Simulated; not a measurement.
```yaml
crystal:
  lattice:
    - [4.67520, 0.00000, 0.00000]
    - [0.00000, 7.66540, 0.00000]
    - [0.00000, 0.00000, 36.03515]
  atoms:
    - { symbol: Cd, position: [0.00000, 0.01107, 0.00133] }
    - { symbol: Se, position: [0.00000, 0.37309, 0.00406] }
    - { symbol: Cd, position: [0.50000, 0.50811, 0.03362] }
    - { symbol: Se, position: [0.50000, 0.87387, 0.03029] }
    - { symbol: Cd, position: [0.50000, 0.00620, 0.09948] }
    - { symbol: Se, position: [0.50000, 0.37310, 0.10273] }
    - { symbol: Cd, position: [0.00000, 0.50632, 0.13245] }
    - { symbol: Se, position: [0.00000, 0.87222, 0.12878] }
    - { symbol: Cd, position: [0.00000, 0.00567, 0.19801] }
    - { symbol: Se, position: [0.00000, 0.37198, 0.20164] }
    - { symbol: Cd, position: [0.50000, 0.50556, 0.23119] }
    - { symbol: Se, position: [0.50000, 0.87175, 0.22740] }
    - { symbol: Cd, position: [0.50000, 0.00536, 0.29665] }
    - { symbol: Se, position: [0.50000, 0.37152, 0.30040] }
    - { symbol: Cd, position: [0.00000, 0.50528, 0.32988] }
    - { symbol: Se, position: [0.00000, 0.87146, 0.32607] }
    - { symbol: Cd, position: [0.00000, 0.00524, 0.39530] }
    - { symbol: Se, position: [0.00000, 0.37138, 0.39910] }
    - { symbol: Cd, position: [0.50000, 0.50524, 0.42853] }
    - { symbol: Se, position: [0.50000, 0.87138, 0.42473] }
    - { symbol: Cd, position: [0.50000, 0.00528, 0.49395] }
    - { symbol: Se, position: [0.50000, 0.37146, 0.49776] }
    - { symbol: Cd, position: [0.00000, 0.50536, 0.52718] }
    - { symbol: Se, position: [0.00000, 0.87152, 0.52342] }
    - { symbol: Cd, position: [0.00000, 0.00556, 0.59264] }
    - { symbol: Se, position: [0.00000, 0.37175, 0.59643] }
    - { symbol: Cd, position: [0.50000, 0.50567, 0.62582] }
    - { symbol: Se, position: [0.50000, 0.87198, 0.62219] }
    - { symbol: Cd, position: [0.50000, 0.00632, 0.69138] }
    - { symbol: Se, position: [0.50000, 0.37222, 0.69505] }
    - { symbol: Cd, position: [0.00000, 0.50620, 0.72435] }
    - { symbol: Se, position: [0.00000, 0.87310, 0.72109] }
    - { symbol: Cd, position: [0.00000, 0.00811, 0.79021] }
    - { symbol: Se, position: [0.00000, 0.37387, 0.79354] }
    - { symbol: Cd, position: [0.50000, 0.51107, 0.82250] }
    - { symbol: Se, position: [0.50000, 0.87309, 0.81977] }
    - { symbol: Cd, position: [0.50000, 0.98706, 0.89051] }
    - { symbol: Te, position: [0.50000, 0.36376, 0.89568] }
    - { symbol: Cd, position: [0.00000, 0.48706, 0.93332] }
    - { symbol: Te, position: [0.00000, 0.86376, 0.92815] }
```

Level of theory: PBE (plane waves to 420 eV, PAW). No spin–orbit coupling; with elements this heavy it can move edges by tenths of an eV. Its k-point mesh 5×3×1, Fermi–Dirac width 0.01 eV.

### Question
This cell holds two materials in layers. Name them, and give its gap.

### Answer
A (10-10) superlattice of 9 layers of CdSe and 1 of CdTe (both in the wurtzite type), in-plane lattice that of CdTe; the cell holds Cd20Se18Te2 (CdTe held in this type, which need not be the stable form).
* **strain of bulk CdSe held on this lattice, in plane and along the normal**: +6.66 and +7.14 %, then -6.32 %
* **PBE gap of the superlattice over the mesh and listed points off it**: 0.14 eV
